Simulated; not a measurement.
# A constructed model of the (000-1) surface of 4H silicon carbide, C-terminated, (√3x√3)R30° Pb adatom at H3 (bottom of the slab: 3 H on 3 bottom sites)

All values below come from PBE (plane waves to 420 eV, PAW).

Set-up: 28 atoms, 11.2 Å thick at the start with caps and adatoms (thin: gaps and levels are the slab's own); mesh 6x6x1; 0.025 eV smearing; dipole correction on; 6 atoms held, the rest relaxed; symmetry of the start imposed; spin-polarised, ending with about 0.8 μB a cell, a value that depends on the mesh; orders that need a larger cell were not tried, no spin-orbit, no U. The slab shows no gap on its mesh. In PBE it is, or lies within 0.01 eV a 1x1 cell of, the lowest of the 2 structures of its composition computed so far; subsurface sites and larger cells were not tried.

```json
{
 "work_function_of_the_top_face": "3.86 eV",
 "energy_released_by_relaxation": "0.68 eV",
 "cost": "around 4 core-minutes (rough)"
}
```
